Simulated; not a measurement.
```xyz
16
Lattice="4.3678 0.0000 0.0000 0.0000 7.1717 0.0000 0.0000 0.0000 14.2353" Properties=species:S:1:pos:R:3 pbc="T T T"
In     0.0000    -0.1160    -0.0097
As     0.0000     2.5632     0.0452
In     2.1839     3.4699     1.2540
As     2.1839     6.1491     1.1992
Cd     2.1839     0.0189     3.6397
S      2.1839     2.6987     3.7264
Cd     0.0000     3.6884     4.8155
S      0.0000     6.3023     4.7950
Cd     0.0000     0.0811     7.1867
S      0.0000     2.7213     7.2071
Cd     2.1839     3.6670     8.2929
S      2.1839     6.3072     8.2725
Cd     2.1839     0.1025    10.6642
S      2.1839     2.7164    10.6847
Cd     0.0000     3.6048    11.8399
S      0.0000     6.2846    11.7533
```

All values below come from PBE (plane waves to 420 eV, PAW). Scalar-relativistic, without spin–orbit coupling; PBE gaps are too small against experiment. Its k-point mesh 7×5×2, Fermi–Dirac width 0.01 eV.

Q: This cell holds two materials in layers. Name them, and give its gap.

A: A (10-10) superlattice of 1 layers of InAs and 3 of CdS (both in the wurtzite type), in-plane lattice that of InAs; the cell holds In2As2Cd6S6 (InAs held in this type, which need not be the stable form).
strain of bulk CdS held on this lattice, in plane and along the normal: +4.08 and +5.02 %, then -4.38 %
PBE gap of the superlattice over the mesh and listed points off it: 0.13 eV
